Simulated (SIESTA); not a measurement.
# A short convergence ladder for a (001) slab of Re (cut from a parent of space group no. 194; 4 atoms in the cell)

```xyz
4
Lattice="2.7462 0.0000 0.0000 -1.3731 2.3783 0.0000 0.0000 0.0000 20.6566" Properties=species:S:1:pos:R:3 pbc="T T T"
Re     1.3731     0.7928     9.2189
Re     0.0000     1.5855     7.0000
Re     1.3731     0.7928    13.6566
Re     0.0000     1.5855    11.4377
```

Base method: SIESTA with GGA PBE, numerical atomic orbitals DZP, PseudoDojo PBE standard norm-conserving potentials (rewritten from UPF to PSML).

Base settings: XC.functional = GGA; XC.authors = PBE; potentials = PseudoDojo PBE standard; PAO.BasisSize = DZP; PAO.EnergyShift = 0.01 Ry; MeshCutoff = 400 Ry; kgrid.MonkhorstPack = 6 6 1; OccupationFunction = MP; OccupationMPOrder = 0; ElectronicTemperature = 100 meV.

Core times come from one kind of shared machine, to one figure; runs under 30 s give none.

**The cutoff of the real-space grid**

The k-mesh stays at the base's, so the ladder's end is converged at best in this setting alone.

Only quantities that move along the ladder and can be compared are tabulated.

| MeshCutoff | free energy less the last step's (meV/atom) | largest difference of a force vector from the last step's (eV/Å) | core time / last (rough) |
|---|---|---|---|
| 200 Ry (210 Ry used) | -2.88 | 0.006 | 0.2 |
| 280 Ry (281 Ry used) | -2.31 | 0.009 | 0.2 |
| 400 Ry (405 Ry used) | -0.62 | 0.009 | 0.2 |
| 480 Ry (500 Ry used) | -0.43 | 0.004 | 0.2 |
| 800 Ry (839 Ry used) | 0.00 | 0.000 | 1 |

Coarsest MeshCutoff that holds the free energy within 2 meV/atom of the last step, with all finer ones: 400 Ry (405 Ry used), at about 0.2 of the last step's time; the step before is off by 2.3 meV/atom.

Coarsest MeshCutoff that holds the forces within 0.005 eV/Å: not settled: the last two steps still differ by 0.004 eV/Å, over half the tolerance, so the ladder does not show it.

On the base run: the starting cell has typed, rounded lattice constants, without a prior relaxation at this level. The slab is cut from that crystal, and its faces are unrelaxed. Its lattice was rescaled by up to half a per cent. Spin polarisation is off. Values carry the incompleteness of an atom-centred basis. In the base run, forces exceed 1 eV/Å. Without a gap this k-mesh is coarse (it stands for a supercell whose shortest in-plane vector is 16 Å).
